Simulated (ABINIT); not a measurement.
**Worked example: self-consistent single point of N2 (P2_13, 8 atoms in the cell) in ABINIT**

Method of the run: PBE, norm-conserving pseudopotentials (PseudoDojo nc-sr-05 PBE standard) (plane waves; ABINIT).

Input as run:

```
# N2, PseudoDojo nc-sr-05 PBE standard
pp_dirpath "./"
pseudos "N.upf"
acell 3*1.0
rprim
        10.9889463873    0.0000000000    0.0000000000
         0.0000000000   10.9889463873    0.0000000000
         0.0000000000    0.0000000000   10.9889463873
natom 8
ntypat 1
znucl 7
typat 1 1 1 1 1 1 1 1
xred
         0.0639000000    0.0639000000    0.0639000000
         0.4361000000    0.9361000000    0.5639000000
         0.5639000000    0.4361000000    0.9361000000
         0.9361000000    0.5639000000    0.4361000000
         0.9541400000    0.9541400000    0.9541400000
         0.5458600000    0.0458600000    0.4541400000
         0.4541400000    0.5458600000    0.0458600000
         0.0458600000    0.4541400000    0.5458600000
ecut 84 Ry
ixc 11
occopt 3
tsmear 0.00073499
nband 27
kptopt 1
ngkpt 6 6 6
nshiftk 1
shiftk 0 0 0
nstep 100
tolvrs 1.0e-11
prtwf 0
prtden 0
```

Output, abridged:

```
 Symmetries : space group P2_1 3 (#198); Bravais cP (primitive cubic)

 -outvars: echo values of preprocessed input variables --------
            acell      1.0000000000E+00  1.0000000000E+00  1.0000000000E+00 Bohr
             ecut      4.20000000E+01 Hartree
              ixc          11
         kptrlatt        6    0    0      0    6    0      0    0    6
          kptrlen      6.59336783E+01
            natom           8
            nband          27
            ngfft          72      72      72
             nkpt          24
            nstep         100
             nsym          12
           ntypat           1
           occopt           3
            rprim      1.0988946387E+01  0.0000000000E+00  0.0000000000E+00
                       0.0000000000E+00  1.0988946387E+01  0.0000000000E+00
                       0.0000000000E+00  0.0000000000E+00  1.0988946387E+01
          spgroup         198
           tolvrs      1.00000000E-11
           tsmear      7.34990000E-04 Hartree
            typat      1  1  1  1  1  1  1  1
             xred      6.3900000000E-02  6.3900000000E-02  6.3900000000E-02
                       4.3610000000E-01  9.3610000000E-01  5.6390000000E-01
                       5.6390000000E-01  4.3610000000E-01  9.3610000000E-01
                       9.3610000000E-01  5.6390000000E-01  4.3610000000E-01
                       9.5414000000E-01  9.5414000000E-01  9.5414000000E-01
                       5.4586000000E-01  4.5860000000E-02  4.5414000000E-01
                       4.5414000000E-01  5.4586000000E-01  4.5860000000E-02
                       4.5860000000E-02  4.5414000000E-01  5.4586000000E-01
            znucl        7.00000

== DATASET  1 ==================================================================

 Exchange-correlation functional for the present dataset will be:
  GGA: Perdew-Burke-Ernzerhof functional - ixc=11
 Citation for XC functional:
  J.P.Perdew, K.Burke, M.Ernzerhof, PRL 77, 3865 (1996)

 Real(R)+Recip(G) space primitive vectors, cartesian coordinates (Bohr,Bohr^-1):
 R(1)= 10.9889464  0.0000000  0.0000000  G(1)=  0.0910005  0.0000000  0.0000000
 R(2)=  0.0000000 10.9889464  0.0000000  G(2)=  0.0000000  0.0910005  0.0000000
 R(3)=  0.0000000  0.0000000 10.9889464  G(3)=  0.0000000  0.0000000  0.0910005
 Unit cell volume ucvol=  1.3269916E+03 bohr^3
 Angles (23,13,12)=  9.00000000E+01  9.00000000E+01  9.00000000E+01 degrees

 getcut: wavevector=  0.0000  0.0000  0.0000  ngfft=  72  72  72
         ecut(hartree)=     42.000   => boxcut(ratio)=   2.24588

12 -101130 1 -1 1058                          pspcod,pspxc,lmax,lloc,mmax
     nproj     2     2

   1.66712966E+03                                ecore*ucvol(ha*bohr**3)

_setup2: Arith. and geom. avg. npw (full set) are   17247.375   17247.356

--- !BeginCycle
solver: {iscf: 7, nstep: 100, nline: 4, wfoptalg: 0, }
tolerances: {tolvrs: 1.00E-11, }
...

     iter   Etot(hartree)      deltaE(h)  residm     vres2
 ETOT  1  -82.809820241628    -8.281E+01 9.100E-02 7.345E+02
 ETOT  2  -82.981898537063    -1.721E-01 9.113E-03 4.348E+01
 ETOT  3  -82.987711224101    -5.813E-03 7.685E-04 3.184E+00
 ETOT  4  -82.987326186371     3.850E-04 3.175E-04 3.440E+00
 ETOT  5  -82.987772694224    -4.465E-04 3.615E-04 8.736E-01
 ETOT  6  -82.987918302401    -1.456E-04 2.832E-04 8.272E-03
   [... 2 lines left out ...]
 ETOT  9  -82.987918517166    -6.632E-10 1.453E-04 5.002E-07
 ETOT 10  -82.987918517186    -2.036E-11 1.616E-04 9.053E-09
 ETOT 11  -82.987918517189    -2.402E-12 1.321E-04 1.201E-09
 ETOT 12  -82.987918517189    -1.705E-13 1.347E-04 4.312E-11
 ETOT 13  -82.987918517187     1.691E-12 9.885E-05 3.704E-12

 At SCF step   13       vres2   =  3.70E-12 < tolvrs=  1.00E-11 =>converged.

 Cartesian components of stress tensor (hartree/bohr^3)
  sigma(1 1)=  6.86105725E-06  sigma(3 2)=  0.00000000E+00
  sigma(2 2)=  6.86105725E-06  sigma(3 1)=  0.00000000E+00
  sigma(3 3)=  6.86105725E-06  sigma(2 1)=  0.00000000E+00

 ----iterations are completed or convergence reached----

 reduced coordinates (array xred) for    8 atoms
       0.063900000000      0.063900000000      0.063900000000
       0.436100000000      0.936100000000      0.563900000000
       0.563900000000      0.436100000000      0.936100000000
       0.936100000000      0.563900000000      0.436100000000
       0.954140000000      0.954140000000      0.954140000000
       0.545860000000      0.045860000000      0.454140000000
       0.454140000000      0.545860000000      0.045860000000
       0.045860000000      0.454140000000      0.545860000000
 cartesian forces (eV/Angstrom) at end:
    1     -0.23633428256939    -0.23633428256939    -0.23633428256939
    2      0.23633428256939     0.23633428256939    -0.23633428256939
    3     -0.23633428256939     0.23633428256939     0.23633428256939
    4      0.23633428256939    -0.23633428256939     0.23633428256939
    5      0.22714227715620     0.22714227715620     0.22714227715620
    6     -0.22714227715620    -0.22714227715620     0.22714227715620
    7      0.22714227715620    -0.22714227715620    -0.22714227715620
    8     -0.22714227715620     0.22714227715620    -0.22714227715620
 frms,max,avg= 2.3178385E-01 2.3633428E-01   0.000E+00  0.000E+00  0.000E+00 e/A
 length scales=  1.000000000000  1.000000000000  1.000000000000 bohr
              =  0.529177208590  0.529177208590  0.529177208590 angstroms
 Fermi (or HOMO) energy (hartree) =  -0.17626   Average Vxc (hartree)=  -0.22667
 Eigenvalues (hartree) for nkpt=  24  k points:
 kpt#   1, nband= 27, wtk=  0.00463, kpt=  0.0000  0.0000  0.0000 (reduced coord)
  -0.92225   -0.92079   -0.92079   -0.92079   -0.38023   -0.38023   -0.38023   -0.37547
  -0.31234   -0.31234   -0.31234   -0.30648   -0.30648   -0.30153   -0.30153   -0.30153
  -0.27925   -0.25252   -0.25252   -0.25252    0.02229    0.02229    0.02229    0.04899
   0.04899    0.04936    0.05770
      occupation numbers for kpt#   1
   2.00000    2.00000    2.00000    2.00000    2.00000    2.00000    2.00000    2.00000
   2.00000    2.00000    2.00000    2.00000    2.00000    2.00000    2.00000    2.00000
   2.00000    2.00000    2.00000    2.00000    0.00000    0.00000    0.00000    0.00000
   0.00000    0.00000    0.00000
 prteigrs : prtvol=0 or 1, do not print more k-points.

--- !EnergyTerms
comment             : Components of total free energy in Hartree
kinetic             :  5.41184275762936E+01
hartree             :  3.62845921898257E+01
xc                  : -2.36805872443301E+01
Ewald energy        : -3.29524478116986E+01
psp_core            :  1.25632272281200E+00
local_psp           : -1.11161805965336E+02
non_local_psp       : -6.85241998475338E+00
internal            : -8.29879185171874E+01
'-kT*entropy'       :  1.25439888335810E-15
total_energy        : -8.29879185171874E+01
total_energy_eV     : -2.25821610651359E+03
band_energy         : -1.73857135032575E+01
...

-Cartesian components of stress tensor (GPa)         [Pressure= -2.0186E-01 GPa]
- sigma(1 1)=  2.01859239E-01  sigma(3 2)=  0.00000000E+00
- sigma(2 2)=  2.01859239E-01  sigma(3 1)=  0.00000000E+00
- sigma(3 3)=  2.01859239E-01  sigma(2 1)=  0.00000000E+00

 Calculation completed.
```

The run converged in 13 iterations.

The starting cell comes from a database of computed structures (which also holds hypothetical and non-ambient phases and stackings), without a prior relaxation at this level.

Cost on one core of a shared machine: roughly 7 min.
